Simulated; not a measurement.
Base system: Be in the hcp (Mg type) structure (space group P6_3/mmc, No. 194; a = 2.257 Å, c = 3.553 Å).

Level of theory: PBEsol, no spin-orbit coupling, earlier PAW set.

One change was made to it. Results:

The c/a ratio increases by 0.061, from 1.574 to 1.635; the lattice parameter a rises by 2.0846 Å (2.257 Å → 4.341 Å).

Problem. Name the change that was made.
A. Be → Ba
B. Be → Al
C. Be → Lu
D. Be → Zn

Solution. A, Be → Ba. For comparison, the lattice parameter a in the other runs: Be → Lu gives 3.445 Å; Be → Al gives 2.827 Å; Be → Zn gives 2.635 Å.

No phonon test of stability was made. Ba is body-centred cubic at ambient pressure and takes the hcp structure only under pressure; here its hcp cell was relaxed at zero pressure. For Al in this form, whether it has been made was not checked. This is not the structure that Al has at room temperature and ambient pressure.
